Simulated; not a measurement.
Take MgS in the rock salt structure (space group Fm-3m, No. 225; a = 5.203 Å) as the base.

The other end (x = 1) is MgSe in the rock salt structure (space group Fm-3m, No. 225): 20.48 Å³/atom, gap 2.48 eV.

All numbers come from r2SCAN (PAW; 500 eV plane waves; no SOC).

Se replaces a fraction x of S; each row is one arrangement (x, atoms in the cell, starting space group or random), fully relaxed.

One change was made to it. Results:

The mixing energy comes out as +11 meV/atom; the volume per atom goes up by 1.426 Å³, from 17.61 Å³ to 19.03 Å³.

Name the change that was made.
A. x(Se) = 0.5, 8 atoms, Pmmn
B. x(Se) = 0.667, 6 atoms, I4/mmm
C. x(Se) = 0.75, 8 atoms, P4/mmm
D. x(Se) = 0.75, 8 atoms, Cmmm
E. x(Se) = 0.333, 6 atoms, Immm

A, x(Se) = 0.5, 8 atoms, Pmmn. For comparison, the volume per atom in the other runs: x(Se) = 0.75, 8 atoms, Cmmm gives 19.76 Å³; x(Se) = 0.667, 6 atoms, I4/mmm gives 19.55 Å³; x(Se) = 0.75, 8 atoms, P4/mmm gives 19.78 Å³; x(Se) = 0.333, 6 atoms, Immm gives 18.56 Å³.

These are small ordered cells, not random alloys; other orderings at the same x differ. No phonon test of stability was made.
